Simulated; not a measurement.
# WC, response to strain

Take WC (space group P-6m2, No. 187; a = 2.922 Å, c = 2.846 Å; relaxed with 0.1 eV smearing) as the base. Axes: x lies along a and z along c of the hexagonal cell.

Strains are applied to the cell and any free atomic positions relax; under biaxial strain the out-of-plane vector relaxes too; under stress the whole cell relaxes.

The values are results of PBE/PAW, no spin-orbit coupling, not measurements.

Notes on the quantities. pressure: mean of the normal stresses, compression positive.

```csv
change,volume per atom,pressure,space group
base,10.53 Å³,0.0 GPa,P-6m2 (No. 187)
"biaxial strain −4.73 %, plane normal [001], relaxed out of plane",9.74 Å³,33.3 GPa,P-6m2 (No. 187)
"biaxial strain −0.37 %, plane normal [001], relaxed out of plane",10.46 Å³,2.2 GPa,P-6m2 (No. 187)
"biaxial strain +3.69 %, plane normal [001], relaxed out of plane",11.18 Å³,-18.0 GPa,P-6m2 (No. 187)
isotropic strain +1.07 %,10.87 Å³,-11.5 GPa,P-6m2 (No. 187)
isotropic strain +2.21 %,11.24 Å³,-22.0 GPa,P-6m2 (No. 187)
isotropic strain +3.26 %,11.59 Å³,-30.2 GPa,P-6m2 (No. 187)
uniaxial strain ε_xx = −0.44 %,10.48 Å³,(withheld),Amm2 (No. 38)
"uniaxial stress, 1 GPa tension along z",10.53 Å³,–,P-6m2 (No. 187)
```

Question: Some entries are withheld; estimate them.

Answer: 
- uniaxial strain ε_xx = −0.44 %, pressure: 1.6 GPa

Stability under load was not tested beyond the relaxation. The final runs are not spin-polarised.
